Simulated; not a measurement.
The starting structures come from a database of crystals and need not be the phases stable at ambient conditions.

By PBEsol, the system below comes out a metal.

Data:

```yaml
crystal:
  lattice:
    - [3.08685, 0.00000, 0.00000]
    - [0.00000, 3.08685, 0.00000]
    - [0.00000, 0.00000, 3.08685]
  atoms:
    - { symbol: Mg, position: [0.00000, 0.00000, 0.00000] }
    - { symbol: Rh, position: [0.50000, 0.50000, 0.50000] }
```

Space group of this cell: Pm-3m, CsCl type. The cell is taken as given.

The current runs along the normal of the first two printed vectors, the (001) plane. All runs by the program, plane waves and PAW, without spin-orbit coupling; the base is PBEsol.

```csv
run,mean pressure (GPa),"G/A, both spins (10¹⁵ S/m²)"
base,-0.5,0.96
all lengths scaled by 0.98,8.2,0.99
all lengths scaled by 1.02,-7.0,0.91
"lengths across the current scaled by 0.98, ions clamped",5.1,___
"lengths across the current scaled by 1.02, ions clamped",-5.0,___
"lengths along the current scaled by 0.97, ions clamped",3.6,0.99
"lengths along the current scaled by 1.03, ions clamped",-3.9,0.92
```

Fill in the missing entries.


- lengths across the current scaled by 0.98, ions clamped, G/A, both spins (10¹⁵ S/m²): 0.97
- lengths across the current scaled by 1.02, ions clamped, G/A, both spins (10¹⁵ S/m²): 0.93
